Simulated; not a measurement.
Bond-angle distributions (per cent of the angles at each element, bins of 10°) of a relaxed model of amorphous Ge-Sb-Te (Ge7Sb14Te28) at 5.89 g/cm³. Method: PBE, scalar-relativistic without spin-orbit coupling, PAW (unnamed code default set, large-core Te) (plane waves to 420 eV).

The cell was made by melting and quenching with the CHGNet potential and then relaxed with DFT. The hot cell started wider than the set density and was brought back towards it in steps. It is the lowest in DFT energy of 4 quenches. It is a model cell: composition and starting density were chosen by hand, and all elements were melted together. No dispersion term was used. A short ab initio anneal came between quench and relaxation. Its density started from a set value of 5.89 and ended at 5.89 g/cm³. The quench (nominally 12 K/ps over its main leg) was far faster than any real one, so the model tends to hold more defects than a real film. A cell of this size samples the disorder only roughly. The volume was held where the preparation left it and the shape relaxed, at a PBE pressure of 1.2 GPa. Stress components on the final sampling reach 1.4 GPa. On a 2×2×2 Γ-centred mesh force components of up to 0.21 eV/Å stay, since the relaxation ran on one k-point at (1/4, 1/4, 1/4).

Cut-offs for bonds: Ge-Ge 2.85 Å, Ge-Sb 3.11 Å, Ge-Te 3.00 Å, Sb-Sb 3.16 Å, Sb-Te 3.40 Å, Te-Te 3.31 Å.

| angle (°) | at Sb | at Te |
|---|---|---|
| 50-60 | 0 | 0 |
| 60-70 | 3 | 0 |
| 70-80 | 13 | 11 |
| 80-90 | 25 | 22 |
| 90-100 | 27 | 15 |
| 100-110 | 7 | 19 |
| 110-120 | 3 | 14 |
| 120-130 | 4 | 7 |
| 130-140 | 2 | 4 |
| 140-150 | 7 | 2 |
| 150-160 | 3 | 1 |
| 160-170 | 3 | 4 |
| 170-180 | 4 | 0 |

They go with these counts of neighbours within the cut-offs, cation contacts included: Sb mean 4.5, most often 5; Te mean 3.1, most often 3.
